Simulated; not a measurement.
# ZnSiP2: response to strain

The parent structure is ZnSiP₂ in the chalcopyrite structure (space group I-42d, No. 122).

```
CELL_PARAMETERS angstrom
     -2.70926     2.70926     5.26983
      2.70926    -2.70926     5.26983
      2.70926     2.70926    -5.26983
ATOMIC_POSITIONS crystal
  Zn 0.00000 0.00000 0.00000
  Zn 0.75000 0.25000 0.50000
  Si 0.50000 0.50000 0.00000
  Si 0.25000 0.75000 0.50000
  P  0.87500 0.85768 0.48268
  P  0.14232 0.62500 0.01732
  P  0.37500 0.39232 0.51732
  P  0.60768 0.12500 0.98268
```

Cartesian axes are those of the cell as printed.

Strains are applied to the cell and any free atomic positions relax.

The values are results of PBE, no spin-orbit coupling, not measurements.

Notes on the quantities. energy relative to the base: free energy F.

```json
[
 {"uniaxial strain ε_xx (%)": "-3", "energy relative to the base (meV/atom)": "7.5"},
 {"uniaxial strain ε_xx (%)": "-2.25", "energy relative to the base (meV/atom)": "?"},
 {"uniaxial strain ε_xx (%)": "-1.5", "energy relative to the base (meV/atom)": "1.9"},
 {"uniaxial strain ε_xx (%)": "-0.75", "energy relative to the base (meV/atom)": "0.5"},
 {"uniaxial strain ε_xx (%)": "0", "energy relative to the base (meV/atom)": "0.0"}
]
```

### Question
Fit ΔE = Aε² + Bε³ (ε in %) to the rows shown and predict the withheld row.

### Answer
Least squares on the printed values gives A = 0.862 and B = 0.0096 meV/atom (largest residual 0.0 meV/atom); this predicts 4.3 meV/atom, and the run gives 4.2 meV/atom, in agreement.

Stability against distortions was not tested.
